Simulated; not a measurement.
Starting structure for O2 on the 1x1 (0001) surface of hcp Co, ferromagnetic, one in a 2x2 cell, started at the site 'hollow Co-Co-Co'.

```yaml
crystal:
  lattice:
    - [4.98583, 0.00000, 0.00000]
    - [-2.49292, 4.31786, 0.00000]
    - [0.00000, 0.00000, 25.50000]
  atoms:
    - { symbol: Co, position: [0.33333, 0.16667, 0.38286] }
    - { symbol: Co, position: [0.33333, 0.66667, 0.38286] }
    - { symbol: Co, position: [0.83333, 0.16667, 0.38286] }
    - { symbol: Co, position: [0.83333, 0.66667, 0.38286] }
    - { symbol: Co, position: [0.16667, 0.33333, 0.45946] }
    - { symbol: Co, position: [0.16667, 0.83333, 0.45946] }
    - { symbol: Co, position: [0.66667, 0.33333, 0.45946] }
    - { symbol: Co, position: [0.66667, 0.83333, 0.45946] }
    - { symbol: Co, position: [0.33333, 0.16667, 0.54054] }
    - { symbol: Co, position: [0.33333, 0.66667, 0.54054] }
    - { symbol: Co, position: [0.83333, 0.16667, 0.54054] }
    - { symbol: Co, position: [0.83333, 0.66667, 0.54054] }
    - { symbol: Co, position: [0.16667, 0.33333, 0.61714] }
    - { symbol: Co, position: [0.16667, 0.83333, 0.61714] }
    - { symbol: Co, position: [0.66667, 0.33333, 0.61714] }
    - { symbol: Co, position: [0.66667, 0.83333, 0.61714] }
    - { symbol: O, position: [0.00000, 0.50000, 0.69243] }
    - { symbol: O, position: [0.15043, 0.50000, 0.73165] }
```

Calculation: PBE with D3(BJ) dispersion (plane waves to 420 eV, PAW).

Slab: 18 atoms, 6.0 Å thick at the start under the adsorbate (thin: gaps and levels are the slab's own); k 7x7x1, smearing 0.1 eV, dipole-corrected; 8 atoms held, the rest relaxed; no symmetry held; spin-polarised, no spin-orbit, no U. Held atoms (counted from 1): 1, 2, 3, 4, 5, 6, 7, 8.

**Question.** Which atoms move most when this structure relaxes, how far, and what energy is gained?

**Answer.** the energy falls by 4.51 eV; the adsorbate came apart. The run ends with a moment of 25.5 μB a cell. At the end it is bonded to 5 Co. In D3-corrected PBE it is, or lies within 0.03 eV of, the lowest of the starts that converged. Moves over a fifth of the largest (Å, atoms counted from 1):

```tsv
atom	Δx	Δy	Δz
O18	0.49	0.69	-1.83
O17	-1.25	0.69	-0.83
```

Path of the relaxation:

```
step  E − E_final (eV)  largest force component (eV/Å)
----  ----------------  ------------------------------
1                4.512                           1.408
4                4.076                           0.874
8                3.432                           1.585
11               3.026                           0.209
16               2.963                           0.087
19               2.858                           0.306
23               0.119                           1.317
26               0.000                           0.025
```
